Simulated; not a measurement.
A periodic model of amorphous Ti17Al14C17O3:

```xyz
51
Lattice="8.5512 0.0000 0.0000 0.0000 8.5512 0.0000 0.0000 0.0000 8.5512" Properties=species:S:1:pos:R:3 pbc="T T T"
Ti     2.0584     2.5547     4.7935
Ti     8.3065     6.4155     2.7017
Ti     3.9124     4.4515     8.1700
Ti     6.2277     6.0410     0.7744
Ti     1.1180     3.1853     0.2158
Ti     1.1893     1.0351     2.4641
Ti     3.6120     2.5272     1.9507
Ti     7.6543     0.1720     0.6938
Ti     4.6268     2.8774     5.9534
Ti     0.7480     4.8810     6.2412
Ti     4.2718     5.1162     2.4559
Ti     1.7695     7.0659     4.8747
Ti     6.7322     4.1218     7.4171
Ti     3.6807     0.3010     4.7231
Ti     4.5419     7.0038     7.1477
Ti     7.8784     7.0736     6.9885
Ti     7.1011     3.5101     2.0714
Al     3.3113     1.1416     7.7523
Al     4.9377     8.4031     0.9792
Al     5.6093     2.1093     0.0674
Al     5.5532     7.3436     3.4383
Al     1.4255     4.3222     2.9267
Al     2.8229     7.4376     2.3229
Al     6.2636     0.7502     6.3959
Al     1.8018     6.0625     0.3287
Al     7.7081     2.7871     4.9857
Al     6.6974     5.2325     4.8859
Al     5.9066     1.4868     3.4804
Al     3.4893     5.0810     5.1712
Al     0.8885     0.7341     6.6142
Al     8.0505     8.4886     4.5520
C      6.3852     5.5929     2.8989
C      5.1531     5.0117     6.3622
C      3.9449     3.5803     3.8551
C      5.4677     3.9195     0.8798
C      3.9725     6.5619     0.6928
C      1.5049     0.5784     4.5424
C      8.3641     6.5870     0.5429
C      3.7124     6.7082     3.9823
C      8.3304     6.4609     4.9175
C      2.6817     3.1340     6.8301
C      4.0730     2.1865     4.0495
C      2.5422     4.3083     1.2383
C      2.0207     6.6781     6.9357
C      6.2078     7.9158     7.9558
C      2.6520     8.0044     6.7488
C      8.1617     5.3510     8.3232
C      1.2493     2.7443     6.7561
O      2.2189     1.4792     0.6992
O      8.4224     2.1147     1.3640
O      8.0418     8.4671     2.6905
```

Level of theory: PBE, scalar-relativistic without spin-orbit coupling (plane waves to 420 eV, PAW).

It comes from a melt-quench run on a machine-learned potential (CHGNet), relaxed afterwards by DFT. O atoms were pushed apart under 1.9 Å during the dynamics, to hinder bonds among them. The hot cell started wider than the set density and was brought back towards it in steps. It is the lowest in DFT energy of 2 quenches. It is a model cell: composition and starting density were chosen by hand, and all elements were melted together. No dispersion term was used. Its density started from a set value of 3.92 and ended at 3.83 g/cm³. The simulated quench (nominally 260 K/ps over its main leg) is rapid and tends to freeze in more defects than a deposited or slowly cooled glass has. One small periodic cell is one sample of the glass; other quenches scatter about these values. The volume was free in the relaxation, at fixed shape. Stress components on the final sampling reach 3.4 GPa. On a 2×2×2 Γ-centred mesh force components of up to 0.22 eV/Å stay, since the relaxation ran on one k-point at (1/4, 1/4, 1/4).

Cut-offs for bonds: Ti-Ti 3.12 Å, Ti-Al 2.89 Å, Ti-C 2.40 Å, Ti-O 2.49 Å, Al-Al 2.66 Å, Al-C 2.17 Å, Al-O 2.24 Å, C-C 1.78 Å, C-O 1.70 Å, O-O 1.58 Å. Two cations (here all atoms but O) that share two anions (O alone) don't count as bonded, nor two that share one unless they lie closer than Ti-Ti 3.04 Å, Ti-Al 2.81 Å, Ti-C 2.33 Å, Al-Al 2.59 Å, Al-C 2.11 Å, C-C 1.63 Å. The cut-offs between metal atoms fall inside the first shell of neighbours, so the coordination numbers of Ti and Al count only the closest metal contacts and depend strongly on these cut-offs, as do the mean metal-metal distances and the angles at Ti and Al.

Problem. Give the coordination numbers, mean bond lengths and angles.

Solution. 
| Property | Result |
|---|---|
| Mean coordination of Ti | 9.18 (1 with 5, 1 with 6, 2 with 7, 5 with 8, 1 with 9, 1 with 10, 3 with 11, 2 with 12, 1 with 15) |
| Mean coordination of Al | 4.57 (1 with 1, 3 with 3, 2 with 4, 4 with 5, 2 with 6, 2 with 7) |
| Mean coordination of C | 5.41 (4 with 4, 2 with 5, 11 with 6) |
| Mean coordination of O | 4.00 (3 with 4) |
| Mean Ti-C close contact | 2.197 Å (spread 0.089 Å, 61 counted) |
| Mean Ti-Ti close contact | 2.888 Å (spread 0.121 Å, 28 counted) |
| Mean Ti-Al close contact | 2.751 Å (spread 0.071 Å, 29 counted) |
| Mean Al-C close contact | 2.062 Å (spread 0.042 Å, 23 counted) |
| Bond angle at Ti | mean 95.5°, spread 34.8° |
| Bond angle at Al | mean 95.3°, spread 34.2° |
| Bond angle at C | mean 103.5°, spread 30.5° |
| Bond angle at O | mean 108.4°, spread 22.2° |
